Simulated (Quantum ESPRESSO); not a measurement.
**Variants of one calculation on Cd (P1, 4 atoms in the cell)**

```xyz
4
Lattice="3.1422 0.0000 0.0000 -1.5711 2.7212 0.0000 0.0000 0.0000 10.1100" Properties=species:S:1:pos:R:3 pbc="T T T"
Cd    -0.0391    -0.0902    -0.0850
Cd    -0.0851     0.0801     5.1754
Cd     0.0458     1.9033     2.5687
Cd     1.6496     0.8281     7.5060
```

Base run A: revPBE, GBRV 1.5 ultrasoft (PBE) pseudopotentials run with Quantum ESPRESSO, self-consistent single point.

Its settings: ecutwfc = 40 Ry; ecutrho = 200 Ry; occupations = smearing; smearing = gaussian; degauss = 0.0073499 Ry; input_dft = revpbe; potentials = {Cd: cd_pbe_v1.uspp.F.UPF}; K_POINTS = automatic 8 8 2 0 0 0; conv_thr = 1e-10 Ry.

The starting cell was generated: these elements placed on a structure prototype, without a prior relaxation; it need not be a known phase or ordering of this composition. Its atoms were displaced at random from the sites of space group no. 194. In the base run, with a pressure of about 4 GPa the cell is away from its equilibrium volume at this level.

ΔF is the free energy per atom less that of run A. A dash stands where there is no value to compare (another energy zero or no entropy term, no result, no spin, no clean gap, or a mesh too coarse for one). Total energies depend on the potentials, the functional and any Hubbard or dispersion term, so they are compared only between runs that share all of them.

Run A gave: pressure (GPa) 4.25; largest force (eV/Å) 0.698; k-points 68.

Runs:
- B: nosym: default → true
- C: lattice scaled by 0.97; ecutwfc: 40 Ry → 24 Ry; ecutrho: 200 Ry → 120 Ry
- D: conv_thr: 1e-10 Ry → 0.0073 Ry
- E: degauss: 0.0073499 Ry → 0.036749 Ry
- F: degauss: 0.0073499 Ry → 0.02205 Ry; K_POINTS: automatic 8 8 2 0 0 0 → automatic 6 6 2 0 0 0
- G: input_dft: revpbe → vdw-df2 [vdW-DF2]
- H: mixing_beta: default → 0.2; mixing_mode: default → local-TF
- I: conv_thr: 1e-10 Ry → 1e-07 Ry
- J: diagonalization: default → paro

Task: What does run E change against A?

Result: The free energy goes down by 16.5 meV/atom, the pressure goes from 4.25 to 4.65 GPa and the largest force moves little (0.698 to 0.707 eV/Å). The k-mesh is not shown to be converged: in run F a coarser mesh, with wider smearing than A's, moves the free energy by more than this.

Task: What does run C change against A?

Result: The free energy goes up by 317 meV/atom, the pressure goes from 4.25 to -5.01 GPa and the largest force goes from 0.698 to 1.018 eV/Å. The negative pressure is an artefact of the low cutoff: compression alone raises the pressure, but the incomplete basis at 24 Ry adds a spurious negative part (Pulay stress). The energy change likewise mixes compression with basis error.

| run | ΔF (meV/atom) | pressure (GPa) | largest force (eV/Å) | k-points |
|---|---|---|---|---|
| A | 0.00 | 4.25 | 0.698 | 68 |
| B | 0.00 | 4.25 | 0.697 | 68 |
| C | 316.6 | -5.01 | 1.018 | 68 |
| D | 5.3 | 10.33 | 1.633 | 68 |
| E | -16.5 | 4.65 | 0.707 | 68 |
| F | 43.3 | 5.01 | 0.646 | 40 |
| G | – | 10.19 | 0.765 | 68 |
| H | 0.00 | 4.24 | 0.697 | 68 |
| I | 0.00 | 4.27 | 0.688 | 68 |
| J | 0.00 | 4.25 | 0.697 | 68 |
